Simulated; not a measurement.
The parent structure is SiS₂ (space group Ibam, No. 72; a = 6.039 Å, b = 9.372 Å, c = 5.545 Å; made of chains).

Level of theory: PBEsol, PAW, 420 eV (scalar-relativistic without spin-orbit coupling), earlier PAW set.

Before the change:

- Band gap: 2.81 eV
- Gap character: indirect, Σ₀–Γ (11 % along) → G₀–X (50 % along)
- Density: 1.95 g/cm³

Modification: every S is replaced by P, then cell and atoms are relaxed.

Tabulated Pauling electronegativity and covalent radius: S 2.58, 1.05 Å; P 2.19, 1.07 Å.

Question: Estimate the effect on the band gap, gap character and density.

Answer: The band gap falls by 2.53 eV to 0.28 eV; the gap character changes from indirect, Σ₀–Γ (11 % along) → G₀–X (50 % along) to indirect, Σ₀–Γ (58 % along) → Γ; the density grows by 0.81 g/cm³, from 1.95 g/cm³ to 2.76 g/cm³.

Stability against distortions was not tested. As relaxed here, SiP2 is a hypothetical phase, not in the database extracts checked. SiP2 changed shape or symmetry markedly on relaxing and may have left the parent's structure type. No dispersion term is included in the PBEsol runs. A zero or small gap of SiP2 can be the functional's error rather than a property of the material.
